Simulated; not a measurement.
TiB2, alloy series

Take TiB2 (space group P6/mmm, No. 191) as the base.

```yaml
crystal:
  lattice:
    - [3.02469, 0.00000, 0.00000]
    - [-1.51235, 2.61946, 0.00000]
    - [0.00000, 0.00000, 3.22263]
  atoms:
    - { symbol: Ti, position: [0.00000, 0.00000, 0.00000] }
    - { symbol: B, position: [0.33333, 0.66667, 0.50000] }
    - { symbol: B, position: [0.66667, 0.33333, 0.50000] }
```

The other end (x = 1) is HfB$_{2}$ (space group P6/mmm, No. 191): 9.88 Å³/atom, gap zero.

Hf replaces a fraction x of Ti; each row is one arrangement (x, atoms in the cell, starting space group or random), fully relaxed.

Method: r2SCAN, scalar-relativistic without spin-orbit coupling.

Candidates:
(a) x(Hf) = 0.333, 9 atoms, P6/mmm
(b) x(Hf) = 0.5, 12 atoms, C2/m
(c) x(Hf) = 0.75, 12 atoms, Pmmm

Base values:

| Quantity | Value |
|---|---|
| Volume per atom | 8.51 Å³ |

### Question
Order them by volume per atom, highest first.

### Answer
(c) x(Hf) = 0.75, 12 atoms, Pmmm (9.57 Å³), (b) x(Hf) = 0.5, 12 atoms, C2/m (9.24 Å³), (a) x(Hf) = 0.333, 9 atoms, P6/mmm (9.01 Å³)

Each cell is one ordered arrangement of few atoms, which overstates ordering effects compared with a random alloy. Stability against distortions was not tested. All final runs are without spin polarisation.
